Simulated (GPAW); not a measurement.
GPAW 25.7.0, DFT, PBE, plane waves, PAW datasets of gpaw-data 1.0.1: KNbO3 (from the phase in space group 221, mp-935811) (O3KNb), 5 atoms. Basis and mesh were picked for this test and aren't claimed converged.

```
Property                                                              Result
-------------------------------------------  -------------------------------
cell                                         4.03, 4.03, 4.03 Å; 90, 90, 90°
task                                                                     scf
mode.name                                                                 pw
mode.ecut                                                             500 eV
xc                                                                       PBE
k mesh                                                                 4×4×4
kpts.gamma                                                              true
occupations.name                                                 fermi-dirac
occupations.width                                                   0.001 eV
convergence.density (electrons an electron)                            1e-05
maxiter                                                                  150
parallel.kpt                                                               2
parallel.band                                                              1
parallel.domain                                                            1
parallel.sl_auto                                                       false
parallel.augment_grids                                                  true
eigensolver.name                                               dav (default)
eigensolver.niter                                                2 (default)
mixer.method                                              separate (default)
convergence.eigenstates (eV² an electron)                    4e-08 (default)
convergence.energy (eV an electron)                         0.0005 (default)
k-points after symmetry                                                   10
bands                                                                     28
electrons                                                                 40
plane waves                                                             1674
coarse grid                                                         21*21*21
symmetry operations                                                       48
```

One run each.

All on 2 ranks. Base settings, kept where nothing else is said: mixer.beta = 0.05 (default), mixer.nmaxold = 5 (default), mixer.weight = 50 (default), mixer.backend = pulay (default). The settings tried:
- mixer.beta = 0.3, mixer.nmaxold = 3, mixer.weight = 1
- mixer.beta = 0.2
- mixer.beta = 0.1, mixer.nmaxold = 1
- mixer.beta = 0.1
- mixer.beta = 0.2, mixer.nmaxold = 8, mixer.weight = 10
- mixer.beta = 0.1, mixer.nmaxold = 3, mixer.weight = 1
- mixer.beta = 0.1, mixer.nmaxold = 10
- mixer.backend = broyden
- mixer.backend = fft
- mixer.beta = 0.4, mixer.nmaxold = 8, mixer.backend = broyden
- mixer.beta = 0.02, mixer.weight = 100
- mixer.beta = 0.2, mixer.backend = broyden
- the base settings
- mixer.beta = 0.6, mixer.nmaxold = 8, mixer.weight = 1

Task: Predict which of these converge in the fewest SCF iterations.

Result: Fewest SCF iterations, with those close behind: mixer.beta = 0.6, mixer.nmaxold = 8, mixer.weight = 1 (11); mixer.beta = 0.3, mixer.nmaxold = 3, mixer.weight = 1 (13); mixer.beta = 0.4, mixer.nmaxold = 8, mixer.backend = broyden (13). Most among those that reach the base run's result: mixer.beta = 0.1, mixer.nmaxold = 1 (85). All converged.

```tsv
setting	SCF iterations	end
mixer.beta = 0.6, mixer.nmaxold = 8, mixer.weight = 1	11	converged
mixer.beta = 0.3, mixer.nmaxold = 3, mixer.weight = 1	13	converged
mixer.beta = 0.4, mixer.nmaxold = 8, mixer.backend = broyden	13	converged
mixer.beta = 0.2, mixer.nmaxold = 8, mixer.weight = 10	15	converged
mixer.beta = 0.2	16	converged
mixer.beta = 0.1, mixer.nmaxold = 10	17	converged
mixer.beta = 0.2, mixer.backend = broyden	17	converged
mixer.beta = 0.1	20	converged
mixer.beta = 0.1, mixer.nmaxold = 3, mixer.weight = 1	22	converged
mixer.backend = fft	24	converged
the base settings	26	converged
mixer.backend = broyden	36	converged
mixer.beta = 0.02, mixer.weight = 100	46	converged
mixer.beta = 0.1, mixer.nmaxold = 1	85	converged
```
